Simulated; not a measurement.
Lu, response to strain

Base system: Lu in the hcp (Mg type) structure (space group P6_3/mmc, No. 194; a = 3.4432 Å, c = 5.3669 Å; relaxed with 0.1 eV smearing). Axes: x lies along a and z along c of the hexagonal cell.

Strains are applied to the cell and any free atomic positions relax.

Computed with Kohn–Sham DFT with the PBEsol functional, run with PAW and 420 eV plane waves, no spin-orbit coupling.

Notes on the quantities. energy relative to the base: free energy F; pressure: mean of the normal stresses, compression positive.

```json
[
 {"case": "base", "energy relative to the base": "0 meV/atom", "pressure": "0.0 GPa", "shortest interatomic distance": "3.340 Å"},
 {"case": "uniaxial strain ε_zz = −2.50 %", "energy relative to the base": "+5.6 meV/atom", "pressure": "1.3 GPa", "shortest interatomic distance": "3.286 Å"},
 {"case": "uniaxial strain ε_zz = −2.00 %", "energy relative to the base": "+3.6 meV/atom", "pressure": "1.0 GPa", "shortest interatomic distance": "3.297 Å"},
 {"case": "uniaxial strain ε_zz = −0.50 %", "energy relative to the base": "+0.2 meV/atom", "pressure": "0.2 GPa", "shortest interatomic distance": "3.329 Å"},
 {"case": "uniaxial strain ε_zz = +0.50 %", "energy relative to the base": "+0.2 meV/atom", "pressure": "-0.2 GPa", "shortest interatomic distance": "3.350 Å"},
 {"case": "uniaxial strain ε_zz = +1.00 %", "energy relative to the base": "+0.8 meV/atom", "pressure": "-0.5 GPa", "shortest interatomic distance": "3.361 Å"},
 {"case": "uniaxial strain ε_zz = +1.50 %", "energy relative to the base": "+1.9 meV/atom", "pressure": "-0.7 GPa", "shortest interatomic distance": "3.372 Å"},
 {"case": "uniaxial strain ε_zz = +2.00 %", "energy relative to the base": "…", "pressure": "…", "shortest interatomic distance": "…"},
 {"case": "uniaxial strain ε_zz = +2.50 %", "energy relative to the base": "+5.0 meV/atom", "pressure": "-1.1 GPa", "shortest interatomic distance": "3.394 Å"},
 {"case": "uniaxial strain ε_zz = +3.00 %", "energy relative to the base": "+7.2 meV/atom", "pressure": "-1.3 GPa", "shortest interatomic distance": "3.405 Å"}
]
```

Question: What belongs in the blanks?

Answer: 
- uniaxial strain ε_zz = +2.00 %, energy relative to the base: +3.3 meV/atom
- uniaxial strain ε_zz = +2.00 %, pressure: -0.9 GPa
- uniaxial strain ε_zz = +2.00 %, shortest interatomic distance: 3.383 Å

No phonon test of stability was made.
